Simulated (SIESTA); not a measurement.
A short convergence ladder for HfSb₄Mo (Cm, 6 atoms in the cell)

```yaml
crystal:
  lattice:
    - [5.13331, -1.82428, 0.00000]
    - [5.13331, 1.82428, 0.00000]
    - [-4.15957, 0.00000, 7.28913]
  atoms:
    - { symbol: Hf, position: [0.15139, 0.15139, 0.19076] }
    - { symbol: Sb, position: [0.85895, 0.85895, 0.47690] }
    - { symbol: Sb, position: [0.15648, 0.15648, 0.54617] }
    - { symbol: Sb, position: [0.39566, 0.39566, 0.09418] }
    - { symbol: Sb, position: [0.59104, 0.59104, 0.88389] }
    - { symbol: Mo, position: [0.84752, 0.84752, 0.80810] }
```

Base method: LDA PW92, numerical atomic orbitals DZP, PseudoDojo LDA standard norm-conserving potentials (rewritten from UPF to PSML) (SIESTA).

Base settings: XC.functional = LDA; XC.authors = PW92; potentials = PseudoDojo LDA standard; PAO.BasisSize = DZP; PAO.EnergyShift = 0.005 Ry; MeshCutoff = 400 Ry; kgrid.MonkhorstPack = 3 3 2; OccupationFunction = MP; OccupationMPOrder = 0; ElectronicTemperature = 1578.21 K.

Core times come from one kind of shared machine, to one figure; runs under 30 s give none. The ratio of 2 at 0.2 eV/Ang is timing noise, since that run took the fewest relaxation steps; the step count is the better guide to cost.

**The force threshold of a relaxation**

On HfSb4Mo (Cm, 6 atoms in the cell): one atom moved by 0.15 angstrom.

In this ladder: MD.TypeOfRun = CG; MD.Steps = 40.

The mesh stays at the base's, so the ladder's end is converged at best in this setting alone.

Only quantities that move along the ladder and can be compared are tabulated; the gap is left out on so coarse a mesh.

```tsv
MD.MaxForceTol	free energy less the last step's (meV/atom)	largest force left (eV/Å)	relaxation steps	core time / last (rough)
0.2 eV/Ang	0.97	0.1869	6	2
0.1 eV/Ang	0.09	0.0587	8	0.5
0.05 eV/Ang	0.01	0.0197	10	0.7
0.03 eV/Ang	0.01	0.0197	10	0.6
0.02 eV/Ang	0.01	0.0197	10	0.7
0.01 eV/Ang	0.00	0.0090	12	0.7
0.005 eV/Ang	0.00	0.0047	14	0.9
0.002 eV/Ang	0.00	0.0019	17	0.9
0.001 eV/Ang	0.00	0.0009	18	1
```

Coarsest MD.MaxForceTol that holds the largest force left within 0.01 eV/Å of the last step, with all finer ones: 0.01 eV/Ang; the step before is off by 0.019 eV/Å.

Coarsest MD.MaxForceTol that holds the free energy within 0.2 meV/atom of the last step, with all finer ones: 0.1 eV/Ang; the step before is off by 0.97 meV/atom.

On the base run: the starting cell comes from a database of computed structures (which also holds hypothetical and non-ambient phases and stackings), without a prior relaxation at this level. Its lattice was rescaled by up to half a per cent. Spin polarisation is off. Values carry the incompleteness of an atom-centred basis.
